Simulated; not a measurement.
Unnamed-code run on simple cubic atomic hydrogen (Pm-3m, 2 atoms in the cell, no H2 molecules): self-consistent single point.

Method of the run: LDA (PW92), default PAW files made with PBE (plane waves; the unnamed code).

The change in words: 2 x 1 x 1 supercell, mesh divided and rounded up; kpoints.mp_grid.grid: 17 17 17 → 9 17 17. Reference geometry:
```
CELL_PARAMETERS angstrom
      1.49777     0.00000     0.00000
      0.00000     1.49777     0.00000
      0.00000     0.00000     1.49777
ATOMIC_POSITIONS crystal
  H  0.00000 0.00000 0.00000
```

Reference input (self-consistent single point, DFT, LDA (PW92), plane waves, default PAW files made with PBE): kpoints.mp_grid.grid = 17 17 17; kpoints.mp_grid.shift = 0.5 0.5 0.5; hamiltonian.xc = lda; hamiltonian.pseudopotentials = {kind: paw} (the program's default PAW files); scf.occupations.method = fermi_dirac; scf.occupations.width = 0.0073 Ry. This run's input differs from it in these lines:

Unnamed-code input:
```diff
@@ -2,3 +2,3 @@
   lattice:
-    - [1.497774, 0.000000, 0.000000]
+    - [2.995548, 0.000000, 0.000000]
     - [0.000000, 1.497774, 0.000000]
@@ -7,4 +7,5 @@
     - { symbol: H, position: [0.000000, 0.000000, 0.000000] }
+    - { symbol: H, position: [0.500000, 0.000000, 0.000000] }
 kpoints:
-  mp_grid: { grid: [17, 17, 17], shift: [0.5, 0.5, 0.5] }
+  mp_grid: { grid: [9, 17, 17], shift: [0.5, 0.5, 0.5] }
 hamiltonian:
```

Output (repeated stretches shortened):

```
SCF iter   1: F=—  HF=-29.427540 eV  |F-HF|=—  |Δ(HF+E_count)|=         —  Δρ=2.93e-3  dr2=9.47e-5  ethr=1.77e-3  ⟨swp⟩=3.3  Hψ=8331  notcnv=0
all-band conjugate gradients solve this SCF's bands
preconditioner: auto → none
SCF iter   2: F=—  HF=-29.427585 eV  |F-HF|=—  |Δ(HF+E_count)|=   4.45e-5  Δρ=1.70e-3  dr2=3.40e-5  ethr=4.73e-6  ⟨swp⟩=1.0  Hψ=2932  notcnv=0
   [... lines left out ...]
SCF iter   4: F=-29.427625 eV  HF=-29.427625 eV  |F-HF|=6.96e-9  |Δ(HF+E_count)|=   1.65e-8  Δρ=5.17e-5  dr2=8.07e-8  ethr=2.84e-8  ⟨swp⟩=1.0  Hψ=1789  notcnv=0
iter 5 did not close the SCF: its close was put off for the readings that it lacked (scf_convergence_deferred on its scf_iter line)
SCF iter   5: F=-29.427625 eV  HF=-29.427625 eV  |F-HF|=5.70e-11  |Δ(HF+E_count)|=   7.25e-9  Δρ=6.17e-6  dr2=1.16e-9  ethr=4.04e-9  ⟨swp⟩=1.0  Hψ=1789  notcnv=0
SCF iter   6: F=-29.427625 eV  HF=-29.427625 eV  |F-HF|=3.40e-12  |Δ(HF+E_count)|=  4.91e-11  Δρ=1.62e-6  dr2=7.90e-11  ethr=5.78e-11  ⟨swp⟩=1.0  Hψ=3364  notcnv=0
SCF 1 converged in 6 iterations: F = -29.427625 eV  dr2 = 7.90e-11
Free energy (F): -29.427625 eV
Internal energy: -29.421270 eV  (E = F + TS)
E sigma→0 (E₀):  -29.424447 eV
Entropy (-TS):   -0.006355 eV (-3.177 meV/atom)
Fermi energy:    2.149003 eV
--- Forces (eV/Å), atoms counted from 1 ---
  atom   1  H     -0.00000000     0.00000000     0.00000000
  atom   2  H     -0.00000000     0.00000000     0.00000000
--- Stress (GPa, compression-positive) ---
      -13.831764      -0.000000      -0.000000
        0.000000      -7.332397       0.000000
        0.000000       0.000000      -7.332397
  P = ⅓ Tr σ = -9.4989 GPa (-94.989 kbar)
  The stress holds the Pulay correction. Without it, at fixed plane waves, as pw.x and ABINIT print it: P = -10.0414 GPa
```

The run converged in 6 iterations. Against the reference run the free energy stays essentially unchanged (within 1 meV/atom) and the pressure goes from -9.60 to -9.50 GPa. The crystal is the same, so these changes are numerical: the 9 17 17 mesh on the doubled cell samples other k-points than the reference mesh and lacks the cubic symmetry. The unequal stresses along x (-13.8 GPa) and along y and z (-7.3 GPa) are an artefact of that mesh, not a property of the crystal; the reference run gives -9.60 GPa along all three axes.

The starting cell was generated: these elements placed on a structure prototype, without a prior relaxation; it need not be a known phase or ordering of this composition. With a pressure of about -9 GPa the cell is away from its equilibrium volume at this level. The unnamed code's pressure includes its estimate of the finite-basis (Pulay) stress. Without the estimate this run gives -10.04 GPa.
